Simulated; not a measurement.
Consider La$_{2}$O$_{3}$ (space group P-3m1, No. 164; a = 3.940 Å, c = 6.188 Å).

Calculations: PBE, no spin-orbit coupling, earlier PAW set.

Carriers are added with a uniform background at fixed cell, with the atoms relaxed and no spin polarisation; the Fermi–Dirac width is that of 300 K.

One change was made to it. Results:

The gap between the host's bands increases by 0.16 eV (3.83 eV → 3.99 eV); the Fermi level relative to the doped band's edge (positive inside the band; to 0.05 eV) comes out as +0.05 eV; the gap character becomes indirect, H–A (21 % along) → M (base: indirect, L → M).

Problem. Which of these changes matches the shifts?
(A) holes 3.0×10^21 cm⁻³
(B) electrons 7.0×10^21 cm⁻³
(C) holes 5.0×10^21 cm⁻³
(D) holes 2.0×10^21 cm⁻³
(E) holes 7.0×10^21 cm⁻³

Solution. A, holes 3.0×10^21 cm⁻³. For comparison, the gap between the host's bands in the other runs: electrons 7.0×10^21 cm⁻³ gives 3.78 eV; holes 2.0×10^21 cm⁻³ gives 3.94 eV; holes 5.0×10^21 cm⁻³ gives 4.08 eV; holes 7.0×10^21 cm⁻³ gives 4.17 eV.

Charged cell with a jellium background: band edges are those of the host's band count, energies are not comparable with the neutral cell, and many-body gap narrowing is missing. Holes in flat O 2p bands may spin-polarise or localise, which these runs did not allow for. Whether these cells are dynamically stable was not tested.
